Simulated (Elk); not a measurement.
```
CELL_PARAMETERS angstrom
      4.43695     2.21848     2.21848
      2.21848     4.43695     2.21848
      2.21848     2.21848     4.43695
ATOMIC_POSITIONS crystal
  Fe 0.00000 0.00000 0.00000
  Fe 0.50000 0.50000 0.50000
  O  0.25000 0.25000 0.25000
  O  0.75000 0.75000 0.75000
```
Moments meant for the start (each program seeds them in its own way; μB, in the order of the atoms Fe Fe O O): 4.0 -4.0 0.0 0.0.

Method of the run: PBE+U, all-electron FP-LAPW, Elk's shipped species files, APW+lo basis with extra local orbitals (Elk).

The set-up and first iterations of an Elk log for FeO (Fm-3m, 4 atoms in the cell):

```
│ Elk code version 10.2.4 │

All units are atomic (Hartree, Bohr, etc.)

│ Ground-state run starting from atomic densities │

Lattice vectors :
   8.384622218       4.192312054       4.192312054
   4.192312054       8.384622218       4.192312054
   4.192312054       4.192312054       8.384622218

Unit cell volume      :    294.7272937
Brillouin zone volume :   0.8416262040

Muffin-tin inner radius fraction :   0.1000000000E-01

Nuclei treated as point charges

Species :    1 (Fe)
 parameters loaded from : Fe.in
 name : iron
 nuclear charge    :   -26.00000000
 electronic charge :    26.00000000
 atomic mass :    101799.2074
 muffin-tin radius :    2.232000000
 number of radial points in muffin-tin :    497
 atomic positions (lattice), magnetic fields (Cartesian) :
   1 :   0.00000000  0.00000000  0.00000000    0.00000000  0.00000000 -4.00000000
   2 :   0.50000000  0.50000000  0.50000000    0.00000000  0.00000000  4.00000000

Species :    2 (O)
   [... lines left out ...]
 potential will be trimmed for |G| > 2 gkmax
Constant for pseudocharge density :    9
Radial integration step length :    4

G-vector grid sizes :     54    54    54
Number of G-vectors :    20281

Maximum angular momentum used for
 APW functions                      :    8
 outer part of muffin-tin           :    6
 inner part of muffin-tin           :    2

Total nuclear charge    :   -68.00000000
Total core charge       :    24.00000000
Total valence charge    :    44.00000000
Total excess charge     :    0.000000000
Total electronic charge :    68.00000000

Effective Wigner radius, rₛ :    1.011441909

Number of empty states         :   16
Total number of valence states :   76
Total number of core states    :   24

Conduction state local-orbitals added automatically
Total number of local-orbitals :  298

Exchange-correlation functional :     20     0     0
 Perdew-Burke-Ernzerhof, Phys. Rev. Lett. 77, 3865 (1996)
 gradient requirement :    1
 generalised gradient approximation (GGA)

DFT+U calculation
 fully localised limit (FLL)
 see Phys. Rev. B 52, R5467 (1995)
 species :    1 (Fe), l =  2, U =   0.29399500, J =   0.00000000

Smearing type :    3
 Fermi-Dirac
Smearing width :   0.3674930000E-03
Effective electronic temperature (K) :    116.0451112

Mixing type :    3
 Broyden mixing, J. Phys. A: Math. Gen. 17, L317 (1984)

Kohn-Sham potential initialised from atomic data
│ Self-consistent loop started │
│ Loop number : 1 │
 total energy                :     -2702.08183907
 total moment                :  -0.1451104285E-14
│ Loop number : 2 │
 total energy                :     -2701.35019770
 total moment                :  -0.1034860817E-14
RMS change in Kohn-Sham potential (target) :    2.165700398     (  0.1000000000E-05)
Absolute change in total energy (target)   :   0.7316413740     (  0.1000000000E-03)
│ Loop number : 3 │
 total energy                :     -2702.42068044
 total moment                :  -0.5743290677E-15
RMS change in Kohn-Sham potential (target) :    2.156090444     (  0.1000000000E-05)
Absolute change in total energy (target)   :   0.8875723967     (  0.1000000000E-03)
│ Loop number : 4 │
 total energy                :     -2766.08489303
 total moment                :  -0.8487128479E-15
RMS change in Kohn-Sham potential (target) :    2.088816784     (  0.1000000000E-05)
Absolute change in total energy (target)   :    63.88610569     (  0.1000000000E-03)
│ Loop number : 5 │
 total energy                :     -2802.88415276
 total moment                :  -0.3591854666E-15
RMS change in Kohn-Sham potential (target) :    2.170976212     (  0.1000000000E-05)
Absolute change in total energy (target)   :    52.77078615     (  0.1000000000E-03)
│ Loop number : 6 │
 total energy                :     -2826.05292924
 total moment                :  -0.4546408398E-16
   [... lines left out ...]
```

Task: How does the run end?

Result: The run converged in 35 iterations. Convergence of the loop says nothing yet on basis, mesh or lower states. It ends on: free energy E − TS -73361.3574 eV; Fermi level (on the code's own zero) 7.64 eV; size of the cell's spin moment 0.00 μB; site moments (μB, in the program's spheres or projections) Fe 3.73, Fe -3.73, O 0.00, O 0.00; the log's DFT+U term 39.906 eV (it includes a correction for double counting in the band energy, so it is not the bare Hubbard energy). The log goes on:

```
RMS change in Kohn-Sham potential (target) :   0.3327118479E-04 (  0.1000000000E-05)
Absolute change in total energy (target)   :   0.2560779639E-02 (  0.1000000000E-03)
   [... lines left out ...]
Absolute change in total energy (target)   :   0.1124361324E-04 (  0.1000000000E-03)
│ Loop number : 33 │
 total energy                :     -2695.98017355
 total moment                :  -0.1980936839E-14
RMS change in Kohn-Sham potential (target) :   0.1407668658E-05 (  0.1000000000E-05)
Absolute change in total energy (target)   :   0.3710095871E-04 (  0.1000000000E-03)
│ Loop number : 34 │
 total energy                :     -2695.98013091
 total moment                :  -0.3286050433E-16
RMS change in Kohn-Sham potential (target) :   0.8817140699E-06 (  0.1000000000E-05)
Absolute change in total energy (target)   :   0.5191947275E-04 (  0.1000000000E-03)
Convergence targets achieved

│ Loop number : 35 │

Energies :
 Fermi                       :     0.280841529128
 xc effective B-field        :    -0.574558984567
 external B-field            :      0.00000000000
 DFT+U                       :      1.46651772964
 total energy                :     -2695.98015707
 (external B-field energy excluded from total)

Density of states at Fermi energy :    102.4383504
 (states/Hartree/unit cell)

Estimated indirect band gap :   0.4391959972E-02
 from k-point     23 to k-point     10
Estimated direct band gap   :   0.7698292986E-02
 at k-point     10

Charges :
 core                        :    24.00000000
 valence                     :    44.00000000
 interstitial                :    4.756359376
 muffin-tins (core leakage)
  species :    1 (Fe)
   atom    1                 :    24.27406019     (  0.1138644734E-10)
   atom    2                 :    24.27406019     (  0.1138644734E-10)
  species :    2 (O)
   [... lines left out ...]
 error                       :   0.1252307797E-01

Moments :
 interstitial                :  -0.2493881361E-15
 muffin-tins
  species :    1 (Fe)
   atom    1                 :    3.729501502
   atom    2                 :   -3.729501502
  species :    2 (O)
   atom    1                 :   0.5317330628E-21
   atom    2                 :   0.5317330628E-21
 total in muffin-tins        :   0.1063466126E-20
 total moment                :  -0.2493870726E-15

│ Self-consistent loop stopped │
```

The starting cell has typed, rounded lattice constants, without a prior relaxation at this level. Its lattice was rescaled by a random factor within 2.5 % of one. The magnetic order is the one reached from the typed start; others were not searched systematically. With U or open f shells several self-consistent states can exist. Values depend on the basis (sphere radii, cutoffs, local orbitals), which need not be converged. The log's line on a gap gives a spacing of levels on this mesh, which the program prints for metals too. This run ended on a metal, as the density of states at the Fermi level shows, with the full symmetry of the cell and its magnetic order kept. Real FeO is an insulator, and with a U a lower, gapped state can appear once the symmetry of the Fe d occupations is broken, which was not tried here.

The run was DFT, PBE+U, all-electron FP-LAPW, Elk's shipped species files, APW+lo basis with extra local orbitals. Main settings of its input:

```
setting                                value
--------  ----------------------------------
xctype                                    20
spinpol                                 true
rgkmax                                     8
swidth                        0.000367493 Ha
dft+u     [[1, 1], [1, 2, 0.293995, 0.0]] Ha
ngridk                                 7 7 7
reducebf                                 0.8
gmaxvr                             16 1/bohr
nxlo                                       2
lorbcnd                                 true
rmtscf                                  0.93
lmaxi                                      2
```
